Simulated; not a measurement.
For CsH (Pm-3m, No. 221; start mp-632319; another space group than a measured phase of this formula), PBE-D4 (plane waves, PAW) gives:

| Property | Result |
|---|---|
| lattice constant a | 3.766 Å |
| enthalpy of formation | -0.275 eV/atom |

**Question.** What does r²SCAN (plane waves, PAW) give for the same quantities?

**Answer.** 
- lattice constant a: 3.816 Å (grows by 1.3 %)
- formation enthalpy: -0.245 eV/atom (moves by +0.030 eV/atom)

Changes are worked out from the printed values.

Unless a cell is named, each level is at its own relaxed cell (PBE-D4 26.70, r²SCAN 27.79 Å³/atom).

Caveats: the relaxation could not lower the start's symmetry, so the cell can be a saddle point above a distorted one (PBE-D4, r²SCAN). The program's density-functional and Hartree–Fock values are scalar-relativistic unless marked +SOC, with PAW data made under PBE.

A start named mp-… is a Materials Project structure, which can be a computed phase never made.
